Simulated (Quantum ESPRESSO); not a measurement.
A series of runs on YMg3O4 (Pm-3m, 8 atoms in the cell)

```xyz
8
Lattice="4.5475 0.0000 0.0000 0.0000 4.5475 0.0000 0.0000 0.0000 4.5475" Properties=species:S:1:pos:R:3 pbc="T T T"
Y      0.0000     0.0000     0.0000
Mg     0.0000     2.2738     2.2738
Mg     2.2738     0.0000     2.2738
Mg     2.2738     2.2738     0.0000
O      2.2738     0.0000     0.0000
O      0.0000     2.2738     0.0000
O      0.0000     0.0000     2.2738
O      2.2738     2.2738     2.2738
```

Base run A: PBEsol, GBRV 1.5 ultrasoft (PBESOL) pseudopotentials (Quantum ESPRESSO), self-consistent single point.

Its settings: ecutwfc = 40 Ry; ecutrho = 320 Ry; occupations = smearing; smearing = methfessel-paxton; degauss = 0.0099958 Ry; potentials = {Y: y_pbesol_v1.4.uspp.F.UPF, Mg: mg_pbesol_v1.4.uspp.F.UPF, O: o_pbesol_v1.2.uspp.F.UPF}; K_POINTS = automatic 8 8 8 0 0 0; conv_thr = 1e-10 Ry.

The starting cell comes from a database of computed structures (which also holds hypothetical and non-ambient phases and stackings), without a prior relaxation at this level. In the base run, with a pressure of about -3 GPa the cell is away from its equilibrium volume at this level.

ΔF is the free energy per atom less that of run A. 

```tsv
run	degauss, K_POINTS	ΔF (meV/atom)	pressure (GPa)	TS (meV/atom)	k-points
A	0.0099958 Ry, automatic 8 8 8 0 0 0	0.00	-3.49	0.5	35
B	0.002205 Ry, automatic 7 7 7 0 0 0	0.30	-3.78	0.1	20
C	0.0073499 Ry, automatic 7 7 7 0 0 0	0.21	-3.64	0.1	20
D	0.02205 Ry, automatic 7 7 7 0 0 0	-0.51	-3.67	1.8	20
E	0.002205 Ry, automatic 8 8 8 0 0 0	0.27	-3.53	0.1	35
F	0.0073499 Ry, automatic 8 8 8 0 0 0	0.12	-3.48	0.3	35
G	0.02205 Ry, automatic 8 8 8 0 0 0	-0.63	-3.54	0.9	35
H	0.002205 Ry, automatic 10 10 10 0 0 0	-0.87	-3.73	0.0	56
I	0.0073499 Ry, automatic 10 10 10 0 0 0	-0.89	-3.68	0.0	56
J	0.02205 Ry, automatic 10 10 10 0 0 0	-0.75	-3.57	0.2	56
K	0.002205 Ry, automatic 12 12 12 0 0 0	-0.49	-3.73	0.0	84
L	0.0073499 Ry, automatic 12 12 12 0 0 0	-0.53	-3.68	0.1	84
M	0.02205 Ry, automatic 12 12 12 0 0 0	-0.79	-3.55	0.5	84
```

Run B against A: The free energy is nearly the same (within 1 meV/atom) and the pressure goes from -3.49 to -3.78 GPa.

Run C against A: The free energy stays essentially unchanged (within 1 meV/atom) and the pressure goes from -3.49 to -3.64 GPa.
